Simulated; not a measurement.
A periodic model of liquid or glassy (it is in mid-quench) In₂₂WO₃₆: The frame is taken from the quench, at a set temperature of 1667 K (mean kinetic temperature of the ramp that ends there 1595 K), run with the CHGNet potential and a short-range wall. O atoms were pushed apart under 1.9 Å during the dynamics, to hinder bonds among them. The volume is set by the preparation, not predicted. It is a model cell: composition and starting density were chosen by hand, and all elements were melted together. Levels lie close to the Fermi energy in this frame, and no moments were tried. The stretch lasted under a few ps.

```
In22WO36
1.0
    9.34676     0.00000     0.00000
    0.00000     9.34676     0.00000
    0.00000     0.00000     9.34676
In W O
22 1 36
Direct
  0.65112   0.00558   0.21988
  0.66259   0.28546   0.03652
  0.78894   0.18515   0.69489
  0.13371   0.05739   0.59902
  0.49115   0.21535   0.45966
  0.79887   0.84841   0.88506
  0.97697   0.17761   0.32084
  0.56291   0.88453   0.63137
  0.04090   0.53806   0.15382
  0.70604   0.68146   0.17164
  0.32348   0.58848   0.43455
  0.59942   0.55717   0.75990
  0.31718   0.92533   0.35740
  0.07105   0.84130   0.12014
  0.97552   0.78971   0.44273
  0.35570   0.33285   0.75604
  0.39587   0.57181   0.06493
  0.23416   0.70374   0.76026
  0.25558   0.21596   0.16874
  0.01990   0.23941   0.91889
  0.45638   0.04506   0.92867
  0.76405   0.47150   0.42668
  0.01536   0.44287   0.64060
  0.71252   0.74185   0.72281
  0.21223   0.45275   0.57854
  0.81514   0.48907   0.19442
  0.65014   0.01720   0.80036
  0.68898   0.16315   0.50832
  0.10521   0.71242   0.30020
  0.90609   0.92940   0.28584
  0.52659   0.45934   0.48677
  0.82145   0.26595   0.89632
  0.01684   0.66272   0.63633
  0.19467   0.82755   0.53758
  0.18754   0.13647   0.37012
  0.39437   0.87262   0.82388
  0.41490   0.72945   0.28328
  0.80459   0.43847   0.65787
  0.61771   0.53183   0.00373
  0.97347   0.38457   0.45106
  0.38300   0.54084   0.84749
  0.97314   0.98541   0.96994
  0.26396   0.47090   0.22812
  0.34102   0.16113   0.60870
  0.24850   0.19676   0.92420
  0.77538   0.19027   0.22547
  0.25244   0.99382   0.15511
  0.44291   0.68049   0.60745
  0.52914   0.99236   0.42392
  0.06941   0.45276   0.83885
  0.55195   0.30319   0.83290
  0.05896   0.29573   0.13576
  0.49434   0.17186   0.14236
  0.18208   0.68413   0.01065
  0.91601   0.99215   0.62266
  0.75240   0.70079   0.38043
  0.88547   0.67659   0.02270
  0.03352   0.23244   0.66090
  0.60623   0.87014   0.06467
```

These are PBE, scalar-relativistic without spin-orbit coupling (plane waves to 420 eV, PAW) values and carry that method's errors. Sampling: the zone centre alone; Fermi-Dirac width 0.1 eV; no spin polarisation. One k-point is coarse where levels lie close to the Fermi energy, as here: forces can move by some tenths of an eV/Å on a denser mesh.

### Question
What static pressure (without the ions' kinetic part) does the frame have on this sampling and cutoff?

### Answer
32.1 kbar

### Question
What forces act on the atoms?

### Answer

| atom | Fx | Fy | Fz |
|---|---|---|---|
| In1 | 1.54 | 0.80 | 2.55 |
| In2 | 0.25 | 2.45 | 1.09 |
| In3 | -1.09 | -1.17 | 0.01 |
| In4 | 1.15 | -1.76 | -0.16 |
| In5 | -0.30 | 2.15 | -0.26 |
| In6 | 1.50 | 1.43 | 1.23 |
| In7 | -2.36 | -0.48 | -0.65 |
| In8 | -0.78 | -0.58 | 0.13 |
| In9 | 0.07 | -1.04 | -0.55 |
| In10 | -0.35 | -0.06 | -1.79 |
| In11 | 1.06 | -0.21 | -1.17 |
| In12 | 0.07 | -0.78 | -0.02 |
| In13 | 0.22 | -1.39 | -0.63 |
| In14 | -0.49 | 2.78 | -1.42 |
| In15 | -2.93 | 0.88 | 3.31 |
| In16 | -2.36 | -0.21 | 0.07 |
| In17 | -1.10 | 1.29 | 1.60 |
| In18 | 0.71 | 0.72 | 0.52 |
| In19 | 2.38 | 0.90 | -1.09 |
| In20 | 3.81 | -1.93 | 1.30 |
| In21 | -0.73 | 0.24 | 0.80 |
| In22 | -2.05 | 0.43 | -0.80 |
| W23 | 1.21 | 3.37 | 1.94 |
| O24 | -0.19 | -0.77 | -0.79 |
| O25 | 0.11 | 0.02 | 0.64 |
| O26 | 0.67 | -1.87 | 1.47 |
| O27 | 0.28 | 0.37 | -0.12 |
| O28 | 2.03 | 1.15 | 0.12 |
| O29 | 1.21 | -2.18 | -1.35 |
| O30 | 0.18 | 1.55 | -0.65 |
| O31 | 0.50 | -1.99 | -0.67 |
| O32 | -1.61 | 0.10 | -0.61 |
| O33 | -0.16 | -2.84 | 0.52 |
| O34 | 0.75 | 2.11 | -0.05 |
| O35 | -0.30 | -0.22 | 1.92 |
| O36 | -1.00 | -1.07 | -1.48 |
| O37 | 0.37 | -0.47 | -0.68 |
| O38 | 0.21 | 0.50 | 0.18 |
| O39 | -0.97 | 0.13 | 0.83 |
| O40 | -0.05 | -0.27 | -1.48 |
| O41 | -1.14 | -0.10 | -1.13 |
| O42 | -0.51 | -0.17 | -0.64 |
| O43 | 0.89 | -0.99 | -0.44 |
| O44 | -0.21 | -0.30 | 1.09 |
| O45 | 0.83 | 0.34 | -0.47 |
| O46 | -0.59 | 0.34 | -0.59 |
| O47 | 0.11 | -1.46 | -0.84 |
| O48 | -0.18 | 0.82 | 0.61 |
| O49 | -1.26 | -1.49 | -0.89 |
| O50 | -0.65 | -0.41 | -1.86 |
| O51 | 0.98 | -0.43 | -0.24 |
| O52 | -1.60 | 0.65 | 0.06 |
| O53 | -0.42 | -0.03 | -0.39 |
| O54 | 0.98 | -0.89 | -0.99 |
| O55 | 0.48 | -0.84 | -0.41 |
| O56 | 0.63 | -0.25 | 2.06 |
| O57 | 0.27 | 1.71 | 0.10 |
| O58 | -0.69 | 2.35 | 2.02 |
| O59 | 0.60 | -0.94 | -0.87 |
(forces in eV/Å)
